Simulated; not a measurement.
(CdS)13/(CdSe)7 wurtzite (0001) superlattice on CdSe

A (0001) superlattice of 13 layers of CdS and 7 of CdSe (both in the wurtzite type), in-plane lattice that of CdSe; the cell holds Cd20S13Se7. Offsets are the edge of CdSe less that of CdS.

Values marked by level come from PBE (plane waves to 420 eV, PAW); HSE06 (plane waves to 420 eV, PAW). Geometries and values that name no level are of the first. No spin–orbit coupling; PBE gaps are too small against experiment. Its k-point mesh 6×6×1, Fermi–Dirac width 0.01 eV. HSE06 ran on meshes of its own (6×6×3); its edges and gaps are taken over the mesh and over extra points off it, mostly where PBE has its edges.

- period = 67.76 Å
- in-plane lattice vector = 4.383 Å
- strain of bulk CdS held on this lattice, in plane and along the normal = +4.44 %, then -3.81 %
- PBE gap of the superlattice over the mesh and listed points off it = 0.53 eV
- slope of the mean potential energy in CdS = +0.8 MV/cm × e
- slope of the mean potential energy in CdSe = -1.4 MV/cm × e
- valence offset, CdSe less CdS (PBE) = +0.35 eV
- conduction offset, CdSe less CdS (PBE) = -0.04 eV
- valence offset, CdSe less CdS (HSE06 edges on the PBE line-up) = +0.41 eV
- conduction offset, CdSe less CdS (HSE06 edges on the PBE line-up) = -0.05 eV

```xyz
40
Lattice="4.3828 0.0000 0.0000 -2.1914 3.7956 0.0000 0.0000 0.0000 67.7592" Properties=species:S:1:pos:R:3 pbc="T T T"
Cd     0.0000     2.5304     0.0267
S      0.0000     2.5304     2.6071
Cd     2.1914     1.2652     3.3162
S      2.1914     1.2652     5.8955
Cd     0.0000     2.5304     6.6008
S      0.0000     2.5304     9.1816
Cd     2.1914     1.2652     9.8882
S      2.1914     1.2652    12.4698
Cd     0.0000     2.5304    13.1762
S      0.0000     2.5304    15.7579
Cd     2.1914     1.2652    16.4638
S      2.1914     1.2652    19.0454
Cd     0.0000     2.5304    19.7507
S      0.0000     2.5304    22.3322
Cd     2.1914     1.2652    23.0372
S      2.1914     1.2652    25.6186
Cd     0.0000     2.5304    26.3235
S      0.0000     2.5304    28.9049
Cd     2.1914     1.2652    29.6099
S      2.1914     1.2652    32.1913
Cd     0.0000     2.5304    32.8968
S      0.0000     2.5304    35.4783
Cd     2.1914     1.2652    36.1843
S      2.1914     1.2652    38.7658
Cd     0.0000     2.5304    39.4710
S      0.0000     2.5304    42.0518
Cd     2.1914     1.2652    42.7567
Se     2.1914     1.2652    45.4540
Cd     0.0000     2.5304    46.3330
Se     0.0000     2.5304    49.0276
Cd     2.1914     1.2652    49.9095
Se     2.1914     1.2652    52.6029
Cd     0.0000     2.5304    53.4846
Se     0.0000     2.5304    56.1775
Cd     2.1914     1.2652    57.0593
Se     2.1914     1.2652    59.7522
Cd     0.0000     2.5304    60.6341
Se     0.0000     2.5304    63.3270
Cd     2.1914     1.2652    64.2095
Se     2.1914     1.2652    66.9031
```
